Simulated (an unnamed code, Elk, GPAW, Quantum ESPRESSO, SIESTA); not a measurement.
## CdSe (P6_3mc, 4 atoms in the cell) computed with different codes at matched settings

Self-consistent single point.

```xyz
4
Lattice="4.3461 0.0000 0.0000 -2.1730 3.7638 0.0000 0.0000 0.0000 7.0898" Properties=species:S:1:pos:R:3 pbc="T T T"
Cd     2.1730     1.2546     3.5446
Cd     0.0000     2.5092     7.0895
Se     2.1730     1.2546     6.2101
Se     0.0000     2.5092     2.6651
```

Shared settings, as the unnamed code writes them: kpoints.mp_grid.grid = 3 3 2; scf.occupations.method = fixed. Potentials and cutoffs stand in the table.

| code | model | pressure (GPa) | largest force (eV/Å) | gap on the mesh (eV) | cutoff |
|---|---|---|---|---|---|
| GPAW | PBE, GPAW PAW datasets PBE (gpaw-data 1.0.1) | 1.31 | 0.060 | 0.570 | 550 eV |
| SIESTA | GGA PBE, numerical atomic orbitals DZP, PseudoDojo PBE standard norm-conserving potentials (rewritten from UPF to PSML) | 1.84 | 0.058 | 0.814 | grid 300 Ry |
| Elk | PBE, all-electron FP-LAPW, Elk's shipped species files, LAPW+lo basis | – | – | 0.546 | rgkmax 7.5 |
| Quantum ESPRESSO | PBE, GBRV 1.5 ultrasoft (PBE) pseudopotentials | 1.60 | 0.061 | 0.547 | 40 Ry |
| unnamed code | PBE, PAW files | 1.56 | 0.059 | 0.574 | 420 eV |

A dash marks a value that a program does not give, or that is left out as unsure.

Gaps are read on the mesh.

The spread over the programs that give each value: pressure within 0.53 GPa; largest force within 0.003 eV/Å; gap on the mesh within 0.268 eV.

SIESTA uses small atom-centred bases, whose incompleteness enters pressures, forces and empty levels differently from a plane-wave cutoff. Elk treats all electrons, but the usual bases taken here (sphere radii, linearisation, local orbitals, empty states) were not tested for convergence, so the values are no reference for the others. The unnamed code's pressure is given at a fixed set of plane waves, as the other plane-wave codes print theirs. In the gap, SIESTA (by 0.244) lies more than 0.12 eV from the median of the plane-wave programs.

On the base mesh (7 7 4) the same programs gave: the unnamed code pressure 1.21 GPa, gap on the mesh 0.600 eV; Quantum ESPRESSO pressure 1.25 GPa, gap on the mesh 0.573 eV; GPAW pressure 0.96 GPa, gap on the mesh 0.595 eV; Elk gap on the mesh 0.572 eV; SIESTA pressure 1.55 GPa, gap on the mesh 0.840 eV.

The values differ from the base mesh's, so the mesh still matters here: the table compares the programs at equal settings.

The starting cell comes from a database of computed structures (which also holds hypothetical and non-ambient phases and stackings), without a prior relaxation at this level.

Left out of this page: ABINIT (with a known weakness of the program); CP2K (on another mesh).

Keys are those of the unnamed code.
